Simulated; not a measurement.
**A computed series for KBr: thickness series**

Take KBr in the rock salt structure (space group Fm-3m, No. 225; a = 6.5496 Å) as the base. Axes: x, y, z lie along the cube axes.

Free-standing slabs (2 atom(s) a layer) normal to the z axis with 15 Å of vacuum; in-plane cell held at bulk.

Calculations: PBEsol (plane waves to 420 eV, PAW, scalar-relativistic without spin-orbit coupling).

Notes on the quantities. layer's space group: with vacuum.

| case | band gap | gap character | layer's space group | shortest interatomic distance | thickness between the outermost nuclei |
|---|---|---|---|---|---|
| base | 4.34 eV | – | – | 3.275 Å | – |
| 1 layer | 4.38 eV | indirect, M → Γ | P4/mmm (No. 123) | 3.275 Å | – |
| 2 layers | 4.47 eV | direct at Γ | P4/nmm (No. 129) | 3.237 Å | 3.33 Å |
| 3 layers | 4.41 eV | direct at Γ | P4/mmm (No. 123) | (withheld) | 6.57 Å |
| 4 layers | 4.40 eV | direct at Γ | P4/nmm (No. 129) | 3.237 Å | 9.86 Å |
| 5 layers | (withheld) | direct at Γ | P4/mmm (No. 123) | 3.234 Å | 13.13 Å |
| 6 layers | 4.38 eV | direct at Γ | P4/nmm (No. 129) | 3.235 Å | 16.41 Å |
| 7 layers | 4.37 eV | direct at Γ | P4/mmm (No. 123) | 3.235 Å | 19.68 Å |

Q: Fill in the withheld entries from the trend.

A: 
- 3 layers, shortest interatomic distance: 3.231 Å
- 5 layers, band gap: 4.39 eV

Stability against distortions was not tested. Labels are those of the standard path for the cell's own space group.

The program is a quantum-chemistry and plane-wave code.
